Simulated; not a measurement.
BN: Al on a B site, symmetric start

The reference is a 16-atom supercell of BN in the zinc blende structure (space group F-43m, No. 216; a = 3.625 Å) at its relaxed geometry.

Modification: a neutral Al on a B site, symmetric start, atoms relaxed at fixed cell.

All numbers come from DFT with PBE, PAW potentials and a 420 eV plane-wave cutoff, no spin-orbit coupling. Settings: 6×6×6 k-points, 0.01 eV Fermi–Dirac smearing.

The pressure goes from zero to 36.6 GPa and the energy gained by relaxation comes out as 2.56 eV. The largest displacement of a host atom from its site in the perfect cell comes out as 0.13 Å and the mean distance from the defect site to its nearest host atoms goes up by 0.13 Å to 1.70 Å.

In so small a cell the defect repeats every few ångströms: this is an ordered compound, not a dilute defect. The defect started on the symmetric site and kept its symmetry, so it may sit on a saddle. The defect cell was run spin-polarised from non-zero starting moments and ends with 0.0 μB, as expected for Al replacing B, which has the same number of valence electrons.
